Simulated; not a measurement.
Input:

```
CELL_PARAMETERS angstrom
      3.57581     0.00000     0.00000
      0.00000     3.57581     0.00000
      0.00000     0.00000     5.17228
ATOMIC_POSITIONS crystal
  Hf 0.00000 0.00000 0.00000
  Zr 0.50000 0.50000 0.50000
  O  0.00000 0.50000 0.19957
  O  0.00000 0.50000 0.70178
  O  0.50000 0.00000 0.29822
  O  0.50000 0.00000 0.80043
```

No spin polarisation.

Calculations: PBEsol (plane waves to 420 eV, PAW, scalar-relativistic without spin-orbit coupling). Γ-centred 9×9×7 mesh, Fermi–Dirac width 0.05 eV.

Question: What band gap does the calculation give?

Answer: 4.22 eV.

Question: Estimate the electron mass.

Answer: 2.3 mₑ along c, 0.61 mₑ across (at Γ).

Question: What hole mass does the calculation give?

Answer: 2.4 mₑ along c, 1.1 mₑ across (at A).

Question: Estimate the gap character (in this cell's own zone, which can be folded).

Answer: Indirect, A → Γ.

Each cell is one ordered arrangement of few atoms, which overstates ordering effects compared with a random alloy. Spin-orbit coupling, missing from the scalar runs, can matter with Hf. Effective masses come from finite differences of ±0.01 Å⁻¹. Stability against distortions was not tested. The cell was made from HfO2 by this change: x(Zr) = 0.5, 6 atoms, P-4m2.

The program is a first-principles code.
